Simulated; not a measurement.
Terminations of the (115) surface of silicon, measured from the surface '2 pairs of surface atoms bonded, B on one of 6 surface atoms (three bonds, no cap there), Cl on every dangling bond elsewhere'. Atoms come from or go to: B: alpha boron, C: graphite, Cl: ½ Cl2(g), F: ½ F2(g), Ge: germanium, H: ½ H2(g), Si: silicon. ΔE is the energy of forming the row's surface from that one (negative: more stable at these reservoirs); the vacuum level's shift is aligned on the shared bottom. No zero-point or thermal terms. These are constructed structures in small cells; real faces may alloy, dewet or reconstruct in larger ones, and not all known structures of the face are among them. Slabs of about 16 Å, Fermi-Dirac smearing of 0.025 eV. Bottom of the slabs: built like the top, H on every dangling bond, free. Relaxed from the named starts with such symmetry as they have, on meshes of like density; energies extrapolated to zero smearing; spin only where a row says so; no spin-orbit coupling, no U. Brackets mark spin-polarised runs, whose order is one that fits the cell. Where a second, spin-polarised start was run, the lower counts. A dash marks a value that is undefined for that row (no clear gap, or no work function of a gapped slab) or was not read reliably on its mesh.

The numbers are results of PBE (plane waves to 420 eV, PAW), not measurements.

```csv
surface,atoms added per 1x1,ΔE per 1x1 (eV),slab gap (eV),shift of the vacuum level (eV),work function (eV)
"2 pairs of surface atoms bonded, H on 5 of 6 dangling bonds, none on a paired Si at depth 1.1 Å [spin, 1.0 μB a cell]","-0.5 B, -2.5 Cl, +2.5 H, +0.5 Si",3.59,0.59,-1.05,–
"2 pairs of surface atoms bonded, B on one of 6 atoms under the surface, H on every dangling bond [spin start, no net moment]","-2.5 Cl, +3 H",3.72,–,-0.72,5.31
"2 pairs of surface atoms bonded, no caps [spin start, no net moment]","-0.5 B, -2.5 Cl, +0.5 Si",5.66,0.47,-0.77,–
"2 pairs of surface atoms bonded, one Cl, on a one-bond Si at depth 0.8 Å [spin, 1.0 μB a cell]","-0.5 B, -2 Cl, +0.5 Si",4.65,[?],-0.58,–
"2 pairs of surface atoms bonded, Ge on one of 6 atoms under the surface, H on every dangling bond","-0.5 B, -2.5 Cl, +0.5 Ge, +3 H",3.05,1.20,-1.07,–
"2 pairs of surface atoms bonded, H on a paired Si at depth 0.0 Å, Cl on the other 5 dangling bonds","-0.5 B, +0.5 H, +0.5 Si",[?],1.18,-0.10,–
"2 pairs of surface atoms bonded, Ge on all atoms bonded under the surface atoms, H on every dangling bond","-0.5 B, -2.5 Cl, +3 Ge, +3 H, -2.5 Si",[?],–,-1.10,–
"2 pairs of surface atoms bonded, C on one of 6 surface atoms, H on every dangling bond (2 C–Si bonds formed)","-0.5 B, +0.5 C, -2.5 Cl, +3 H",3.31,1.20,-1.12,–
"2 pairs of surface atoms bonded, F on every dangling bond","-0.5 B, -2.5 Cl, +3 F, +0.5 Si",[?],1.15,0.58,–
"2 pairs of surface atoms bonded, Cl on a paired Si at depth 1.1 Å, H on the other 5 dangling bonds","-0.5 B, -2 Cl, +2.5 H, +0.5 Si",2.24,1.19,-0.83,–
"2 pairs of surface atoms bonded, Ge on all surface atoms, H on every dangling bond","-0.5 B, -2.5 Cl, +3 Ge, +3 H, -2.5 Si",3.44,1.20,-1.10,–
"2 pairs of surface atoms bonded, B on one of 6 atoms under the surface, Cl on every dangling bond [spin start, no net moment]",+0.5 Cl,-0.83,–,0.23,6.22
```

Problem. Fill in the missing entries.

Solution. 
- 2 pairs of surface atoms bonded, one Cl, on a one-bond Si at depth 0.8 Å [spin, 1.0 μB a cell], slab gap (eV): 0.24
- 2 pairs of surface atoms bonded, H on a paired Si at depth 0.0 Å, Cl on the other 5 dangling bonds, ΔE per 1x1 (eV): -0.73
- 2 pairs of surface atoms bonded, Ge on all atoms bonded under the surface atoms, H on every dangling bond, ΔE per 1x1 (eV): 3.19
- 2 pairs of surface atoms bonded, F on every dangling bond, ΔE per 1x1 (eV): -7.66
